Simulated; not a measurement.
The starting structures come from a database of crystals and need not be the phases stable at ambient conditions.

# Evanescent states of Na₂MoO₄ (Fd-3m, spinel, not sure to be the ambient phase, 14 atoms a cell, 13.2 Å³ an atom) along the normal of (111)

Calculation: r2SCAN (plane waves, PAW).

No gap correction and no spin-orbit coupling.

Energies count from the valence-band top; κ is the least over a 6×6 mesh across the current.

```csv
E (eV),κ (1/Å),where
0.12,0.192,Γ
0.34,0.296,Γ
0.57,0.361,Γ
0.81,0.408,Γ
1.03,0.444,Γ
1.26,[?],Γ
1.50,[?],Γ
1.73,[?],Γ
1.96,[?],Γ
2.19,[?],Γ
2.42,[?],Γ
2.65,[?],Γ
2.88,[?],Γ
3.10,[?],Γ
3.33,[?],Γ
3.56,[?],Γ
3.79,0.490,Γ
4.03,0.475,Γ
4.25,0.457,Γ
4.49,0.437,Γ
4.71,0.363,off Γ
```

Q: Fill in the missing entries.

A: 
- 1.26, κ (1/Å): 0.471
- 1.50, κ (1/Å): 0.491
- 1.73, κ (1/Å): 0.507
- 1.96, κ (1/Å): 0.518
- 2.19, κ (1/Å): 0.525
- 2.42, κ (1/Å): 0.528
- 2.65, κ (1/Å): 0.528
- 2.88, κ (1/Å): 0.526
- 3.10, κ (1/Å): 0.521
- 3.33, κ (1/Å): 0.513
- 3.56, κ (1/Å): 0.503
